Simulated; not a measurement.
Take MoS$_{2}$ in the 3R-MoS2 type structure (space group R3m, No. 160; a = 3.153 Å, c = 17.991 Å (hexagonal axes); layered, stacked along the Cartesian z axis) as the base.

(Cell as relaxed with PBE-D3(BJ).)

Levels (PAW): PBE-D3(BJ) (420 eV, without spin-orbit coupling); r2SCAN+rVV10 (500 eV, without spin-orbit coupling).

Each level relaxes its own structure.

```json
[
 {"base": "volume per atom", "PBE-D3(BJ)": "17.21 Å³", "r2SCAN+rVV10": "18.03 Å³"},
 {"base": "lattice parameter a", "PBE-D3(BJ)": "3.153 Å", "r2SCAN+rVV10": "3.175 Å"},
 {"base": "band gap", "PBE-D3(BJ)": "0.77 eV", "r2SCAN+rVV10": "1.02 eV"}
]
```

Perturbation: Ir takes the place of S on all its sites; the structure is relaxed again.

```json
[
 {"quantity": "volume per atom", "PBE-D3(BJ)": "14.49 Å³", "r2SCAN+rVV10": "[?]"},
 {"quantity": "c/a ratio", "PBE-D3(BJ)": "7.268", "r2SCAN+rVV10": "[?]"},
 {"quantity": "band gap", "PBE-D3(BJ)": "zero", "r2SCAN+rVV10": "[?]"}
]
```

Problem. Given the PBE-D3(BJ) results, estimate those of r2SCAN+rVV10.

Solution. 
- volume per atom, r2SCAN+rVV10: 14.48 Å³
- c/a ratio, r2SCAN+rVV10: 7.273
- band gap, r2SCAN+rVV10: zero

PBE-D3(BJ)'s c/a ratio lies 0.005 below r2SCAN+rVV10's; the two agree on the band gap. Neither level is exact; r2SCAN+rVV10 is the comparison here, not a measurement.

Stability against distortions was not tested. As relaxed here, MoIr2 is a hypothetical phase, not in the database extracts checked. All final runs are without spin polarisation. MoIr2 changed shape or symmetry markedly on relaxing and may have left the parent's structure type.
